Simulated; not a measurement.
Defect migration in RbAlF4 (P4/mbm): F vacancy, charge state +1. Method: PBE, PAW (plane waves to 420 eV).

96-site cell at the relaxed PBE lattice, the Γ point alone, smearing 0.01 eV, spin-restricted, no finite-size correction. Static, classical nuclei. The charge state is imposed; whether it is stable for some Fermi level was not computed. Forms of the defect that were not tried may lie lower. The start lies 0.081 eV above the lowest site run (PBE).

Barriers: single points on a 2×2×2 k-point mesh shifted by half a step at the bands' geometries.

Relaxed starting cell (atoms counted from 1):

```yaml
crystal:
  lattice:
    - [10.44616, 0.00000, 0.00000]
    - [0.00000, 10.44616, 0.00000]
    - [0.00000, 0.00000, 12.83339]
  atoms:
    - { symbol: Rb, position: [0.25064, 0.99449, 0.25461] }
    - { symbol: Rb, position: [0.25070, 0.99866, 0.74387] }
    - { symbol: Rb, position: [0.25061, 0.50335, 0.25486] }
    - { symbol: Rb, position: [0.25372, 0.50034, 0.74656] }
    - { symbol: Rb, position: [0.75256, 0.99749, 0.24938] }
    - { symbol: Rb, position: [0.74778, 0.00237, 0.75214] }
    - { symbol: Rb, position: [0.74873, 0.50033, 0.25184] }
    - { symbol: Rb, position: [0.74422, 0.50061, 0.74020] }
    - { symbol: Rb, position: [0.99538, 0.24881, 0.25829] }
    - { symbol: Rb, position: [0.99900, 0.24505, 0.74025] }
    - { symbol: Rb, position: [0.00096, 0.75155, 0.25655] }
    - { symbol: Rb, position: [0.99952, 0.75729, 0.74057] }
    - { symbol: Rb, position: [0.50702, 0.24924, 0.25750] }
    - { symbol: Rb, position: [0.50183, 0.25069, 0.74216] }
    - { symbol: Rb, position: [0.50210, 0.74767, 0.25046] }
    - { symbol: Rb, position: [0.49776, 0.75211, 0.74839] }
    - { symbol: Al, position: [0.26058, 0.24212, 0.99228] }
    - { symbol: Al, position: [0.25052, 0.24995, 0.49708] }
    - { symbol: Al, position: [0.25034, 0.75106, 0.00165] }
    - { symbol: Al, position: [0.25046, 0.75003, 0.50014] }
    - { symbol: Al, position: [0.75111, 0.25078, 0.00042] }
    - { symbol: Al, position: [0.74992, 0.24964, 0.49986] }
    - { symbol: Al, position: [0.74893, 0.75194, 0.99350] }
    - { symbol: Al, position: [0.74962, 0.75039, 0.49953] }
    - { symbol: Al, position: [0.00105, 0.00072, 0.99809] }
    - { symbol: Al, position: [0.99979, 0.99988, 0.49858] }
    - { symbol: Al, position: [0.99302, 0.50974, 0.00687] }
    - { symbol: Al, position: [0.00001, 0.50040, 0.50183] }
    - { symbol: Al, position: [0.50278, 0.99839, 0.00461] }
    - { symbol: Al, position: [0.50040, 0.99957, 0.49870] }
    - { symbol: Al, position: [0.50133, 0.49988, 0.99688] }
    - { symbol: Al, position: [0.50006, 0.50036, 0.49847] }
    - { symbol: F, position: [0.19030, 0.30060, 0.10452] }
    - { symbol: F, position: [0.25199, 0.25035, 0.63609] }
    - { symbol: F, position: [0.25300, 0.75112, 0.14033] }
    - { symbol: F, position: [0.25110, 0.74997, 0.63902] }
    - { symbol: F, position: [0.75101, 0.24956, 0.13907] }
    - { symbol: F, position: [0.74898, 0.24749, 0.63864] }
    - { symbol: F, position: [0.76396, 0.74295, 0.13089] }
    - { symbol: F, position: [0.74886, 0.75265, 0.63826] }
    - { symbol: F, position: [0.24980, 0.24893, 0.35666] }
    - { symbol: F, position: [0.24946, 0.24566, 0.85796] }
    - { symbol: F, position: [0.24915, 0.75026, 0.36134] }
    - { symbol: F, position: [0.24615, 0.74845, 0.86309] }
    - { symbol: F, position: [0.75035, 0.25257, 0.36112] }
    - { symbol: F, position: [0.75300, 0.25372, 0.86194] }
    - { symbol: F, position: [0.75096, 0.74775, 0.36041] }
    - { symbol: F, position: [0.74321, 0.75372, 0.85538] }
    - { symbol: F, position: [0.00108, 0.99884, 0.35978] }
    - { symbol: F, position: [0.00313, 0.00086, 0.85945] }
    - { symbol: F, position: [0.99804, 0.50142, 0.36287] }
    - { symbol: F, position: [0.05137, 0.43624, 0.89596] }
    - { symbol: F, position: [0.49953, 0.99888, 0.35992] }
    - { symbol: F, position: [0.49121, 0.01281, 0.86725] }
    - { symbol: F, position: [0.50272, 0.50055, 0.35960] }
    - { symbol: F, position: [0.50401, 0.50224, 0.85824] }
    - { symbol: F, position: [0.00048, 0.00244, 0.13657] }
    - { symbol: F, position: [0.99923, 0.00042, 0.63734] }
    - { symbol: F, position: [0.99875, 0.49960, 0.14115] }
    - { symbol: F, position: [0.00116, 0.50013, 0.64233] }
    - { symbol: F, position: [0.50721, 0.99302, 0.14267] }
    - { symbol: F, position: [0.50083, 0.00085, 0.63783] }
    - { symbol: F, position: [0.49603, 0.49599, 0.13540] }
    - { symbol: F, position: [0.49761, 0.49952, 0.63726] }
    - { symbol: F, position: [0.10810, 0.35805, 0.49894] }
    - { symbol: F, position: [0.10866, 0.85902, 0.00162] }
    - { symbol: F, position: [0.10776, 0.85765, 0.50049] }
    - { symbol: F, position: [0.60914, 0.35813, 0.99892] }
    - { symbol: F, position: [0.60773, 0.35770, 0.50030] }
    - { symbol: F, position: [0.60829, 0.85769, 0.99833] }
    - { symbol: F, position: [0.60741, 0.85735, 0.49804] }
    - { symbol: F, position: [0.39191, 0.14374, 0.02451] }
    - { symbol: F, position: [0.39253, 0.14238, 0.49696] }
    - { symbol: F, position: [0.39000, 0.63962, 0.99828] }
    - { symbol: F, position: [0.39231, 0.64224, 0.49822] }
    - { symbol: F, position: [0.89546, 0.14514, 0.99829] }
    - { symbol: F, position: [0.89263, 0.14255, 0.49806] }
    - { symbol: F, position: [0.89426, 0.64070, 0.97454] }
    - { symbol: F, position: [0.89237, 0.64242, 0.50324] }
    - { symbol: F, position: [0.14734, 0.10766, 0.99617] }
    - { symbol: F, position: [0.14223, 0.10821, 0.49777] }
    - { symbol: F, position: [0.13734, 0.61019, 0.00768] }
    - { symbol: F, position: [0.14219, 0.60775, 0.50161] }
    - { symbol: F, position: [0.64315, 0.10776, 0.00146] }
    - { symbol: F, position: [0.64233, 0.10773, 0.49771] }
    - { symbol: F, position: [0.64306, 0.60895, 0.99856] }
    - { symbol: F, position: [0.64263, 0.60740, 0.50064] }
    - { symbol: F, position: [0.36038, 0.38686, 0.98884] }
    - { symbol: F, position: [0.35782, 0.39217, 0.49512] }
    - { symbol: F, position: [0.35956, 0.89269, 0.00197] }
    - { symbol: F, position: [0.35747, 0.89259, 0.50004] }
    - { symbol: F, position: [0.85790, 0.39709, 0.00529] }
    - { symbol: F, position: [0.85826, 0.39210, 0.50345] }
    - { symbol: F, position: [0.85827, 0.89245, 0.99413] }
    - { symbol: F, position: [0.85785, 0.89224, 0.49790] }
```
Cell charge +1.

End state 1 differs by these moves (Å; atoms that move under 0.08 Å are left out):

| atom | element | Δx | Δy | Δz |
|---|---|---|---|---|
| 1 | Rb | 0.02 | 0.08 | -0.08 |
| 4 | Rb | -0.02 | -0.01 | -0.08 |
| 6 | Rb | 0.02 | -0.10 | -0.16 |
| 9 | Rb | 0.05 | -0.02 | -0.10 |
| 12 | Rb | 0.01 | -0.06 | 0.06 |
| 13 | Rb | -0.09 | 0.00 | -0.06 |
| 15 | Rb | 0.00 | 0.05 | -0.07 |
| 17 | Al | -0.10 | 0.08 | 0.04 |
| 21 | Al | -0.09 | -0.12 | 0.06 |
| 27 | Al | 0.18 | -0.03 | -0.21 |
| 28 | Al | 0.00 | 0.00 | -0.08 |
| 29 | Al | -0.05 | -0.01 | -0.16 |
| 33 | F | 0.61 | -0.49 | 0.38 |
| 39 | F | -0.11 | 0.04 | 0.05 |
| 44 | F | -0.03 | -0.13 | 0.04 |
| 46 | F | 0.50 | 0.59 | 0.39 |
| 48 | F | 0.07 | -0.05 | 0.03 |
| 50 | F | -0.07 | 0.03 | 0.03 |
| 51 | F | 0.02 | -0.02 | -0.10 |
| 52 | F | -0.54 | 0.68 | -0.51 |
| 54 | F | 0.02 | -0.21 | -0.17 |
| 59 | F | -0.65 | -0.53 | -0.51 |
| 60 | F | 0.00 | 0.02 | -0.10 |
| 61 | F | 0.06 | 0.17 | -0.17 |
| 72 | F | 0.01 | -0.03 | -0.38 |
| 76 | F | -0.09 | -0.06 | 0.13 |
| 78 | F | 0.03 | 0.02 | 0.22 |
| 79 | F | 0.00 | -0.01 | -0.12 |
| 80 | F | -0.08 | 0.03 | 0.03 |
| 82 | F | 0.04 | -0.04 | 0.19 |
| 83 | F | 0.00 | 0.00 | -0.10 |
| 84 | F | 0.01 | 0.01 | -0.37 |
| 88 | F | -0.01 | 0.05 | 0.08 |
| 92 | F | 2.64 | -0.36 | -0.20 |

Q: What is the computed forward and backward barriers to end state 1 (PBE, PAW)?

A: forward 0.50 eV, backward 0.50 eV; at the saddle point atom 92 has neighbours Al at 1.73 Å. The check of the saddle point's order was inconclusive.

End state 2 differs by these moves (Å; atoms that move under 0.08 Å are left out):

```tsv
atom	element	Δx	Δy	Δz
1	Rb	0.06	0.05	0.05
3	Rb	0.02	-0.06	-0.11
6	Rb	0.02	-0.06	-0.11
8	Rb	0.06	0.05	0.05
9	Rb	0.06	0.06	0.00
10	Rb	0.06	0.06	0.00
11	Rb	0.00	-0.09	0.02
12	Rb	0.00	-0.09	0.02
13	Rb	-0.09	0.00	-0.01
14	Rb	-0.09	0.00	-0.01
17	Al	-0.12	0.07	0.07
21	Al	-0.12	0.07	0.07
25	Al	0.06	-0.11	-0.08
27	Al	0.06	-0.11	-0.08
33	F	0.59	-0.57	0.41
39	F	-0.10	0.09	0.06
44	F	-0.10	0.09	0.06
46	F	0.59	-0.57	0.41
52	F	-0.54	0.64	-0.44
54	F	0.14	-0.09	-0.05
56	F	-0.11	0.05	-0.03
57	F	-0.54	0.64	-0.44
61	F	-0.11	0.05	-0.03
63	F	0.14	-0.09	-0.05
66	F	-0.03	0.00	0.29
68	F	-0.01	-0.02	-0.32
72	F	-0.01	-0.02	-0.32
76	F	2.19	2.19	0.03
78	F	-0.03	0.00	0.29
80	F	-0.05	-0.05	-0.04
84	F	-0.03	0.06	0.11
88	F	-0.03	0.06	0.11
92	F	-0.05	-0.05	-0.04
```

Q: What is the computed forward and backward barriers to end state 2 (PBE, PAW)?

A: forward 1.55 eV, backward 1.55 eV; at the saddle point atom 76 has neighbours 2 Al at 2.13; F at 2.31, 4 F at 2.68 Å. The check of the saddle point's order was inconclusive, and it lies on a symmetry element of the cell, where a band can be held.
